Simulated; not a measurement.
Structure of silicon, Ga on a Si site (periodic cell): The frame is taken from a snapshot of dynamics held at 1300 K (mean kinetic temperature of the stretch 1266 K), run with the CHGNet potential and a short-range wall. The name is that of the starting crystal, which the dynamics can distort; the cell is held at a set size, which can lie a per cent or two off the relaxed lattice, and any defect was built in by hand and is neutral. The stretch lasted under a few ps.

```
CELL_PARAMETERS angstrom
     11.00826     0.00000     0.00000
      0.00000    11.00826     0.00000
      0.00000     0.00000    11.00826
ATOMIC_POSITIONS crystal
  Si 0.01018 0.00662 0.23298
  Si 0.13883 0.38106 0.10253
  Si 0.00557 0.25994 0.97235
  Si 0.10912 0.13111 0.36560
  Si 0.25528 0.99244 0.99481
  Si 0.38662 0.36969 0.35091
  Si 0.24435 0.25033 0.22570
  Si 0.36618 0.13133 0.11541
  Si 0.98028 0.99271 0.71526
  Si 0.16179 0.37299 0.64042
  Si 0.98443 0.26581 0.51675
  Si 0.12212 0.12043 0.85530
  Si 0.24750 0.99133 0.45652
  Si 0.37851 0.37296 0.86029
  Si 0.27024 0.22623 0.74909
  Si 0.34658 0.11928 0.59409
  Si 0.99230 0.46337 0.23724
  Si 0.11934 0.86562 0.12548
  Si 0.99937 0.75798 0.99497
  Si 0.10921 0.60538 0.36368
  Si 0.26958 0.51336 0.96564
  Si 0.38669 0.86104 0.37451
  Si 0.26386 0.74589 0.23726
  Si 0.38987 0.61143 0.12288
  Si 0.99566 0.48407 0.77147
  Si 0.13415 0.87464 0.63250
  Si 0.01355 0.74557 0.49278
  Si 0.13253 0.62361 0.85803
  Si 0.26583 0.47996 0.49262
  Si 0.37613 0.88743 0.85765
  Si 0.26020 0.74463 0.72470
  Si 0.38258 0.62878 0.60240
  Si 0.51737 0.00119 0.24843
  Si 0.62193 0.37872 0.12569
  Si 0.48040 0.25604 0.97861
  Si 0.62139 0.14416 0.39968
  Si 0.75130 0.97152 0.01141
  Si 0.86885 0.36359 0.38434
  Si 0.72347 0.23316 0.23849
  Si 0.87339 0.11199 0.10943
  Si 0.46871 0.03748 0.75947
  Si 0.62583 0.39620 0.67282
  Si 0.51013 0.26704 0.52810
  Si 0.58503 0.10305 0.91823
  Si 0.75761 0.00995 0.51242
  Si 0.84047 0.38659 0.88987
  Si 0.72244 0.23631 0.79291
  Si 0.85575 0.14414 0.63665
  Si 0.52483 0.50270 0.26705
  Si 0.62888 0.87333 0.13482
  Si 0.49639 0.76225 0.99528
  Si 0.65474 0.63511 0.39864
  Si 0.75067 0.51337 0.02107
  Si 0.88670 0.88008 0.37361
  Si 0.74897 0.73940 0.24893
  Si 0.87775 0.62075 0.12185
  Si 0.50438 0.52026 0.75956
  Si 0.58338 0.88887 0.68594
  Si 0.51437 0.77721 0.50805
  Si 0.62521 0.63803 0.88366
  Ga 0.76284 0.49632 0.51814
  Si 0.87492 0.88019 0.86311
  Si 0.73939 0.73269 0.75324
  Si 0.88718 0.62865 0.63270
```

Calculation: PBE, scalar-relativistic without spin-orbit coupling (plane waves to 420 eV, PAW). Sampling: a 2×2×2 Γ-centred mesh; Fermi-Dirac width 0.02 eV; collinear spin, started from a total moment of 1 μB (the moments died out).

Task: What static pressure (without the ions' kinetic part) does the frame have on this sampling and cutoff?

Result: -0.60 GPa

Task: Which atoms bear the largest forces, and how large is the r.m.s. force component?

Result: Si35 (4.19 eV/Å along [0.20, 0.23, 0.95]), Si58 (4.02 eV/Å along [0.67, -0.37, -0.64]), Si42 (3.97 eV/Å along [0.45, -0.65, -0.61]), Si44 (3.40 eV/Å along [0.90, -0.24, -0.36]), Si26 (3.07 eV/Å along [-0.19, 0.16, -0.97]), Si53 (3.03 eV/Å along [-0.84, -0.23, -0.50]), Si63 (3.02 eV/Å along [0.50, 0.81, -0.29]), Si11 (2.76 eV/Å along [0.92, -0.36, 0.16]). The r.m.s. component is 1.20 eV/Å.
